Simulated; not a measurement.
Consider HgS in the zinc blende structure (space group F-43m, No. 216; a = 5.876 Å). Axes: x, y, z lie along the cube axes.

Computed with PBEsol, spin-orbit coupling left out.

For the base:

```
Quantity            Value
---------------  --------
Pressure          0.0 GPa
Volume per atom  25.36 Å³
```

One thing is altered: tensile biaxial strain of 2.26 % in the plane normal to [001], as in epitaxy on a mismatched substrate; the out-of-plane cell vector and the atoms relax.

### Question
Predict the new pressure, energy relative to the base and volume per atom.

### Answer
The pressure (mean of the normal stresses, compression positive) goes from zero to -0.6 GPa; the energy goes up by 3.2 meV/atom; the volume per atom grows by 0.22 Å³ to 25.58 Å³.

With Hg present, leaving out spin-orbit coupling can change the band edges. Stability against distortions was not tested. The final runs are not spin-polarised. At this level the unstrained crystal has no gap: filled and empty bands touch at Γ in a degenerate level.
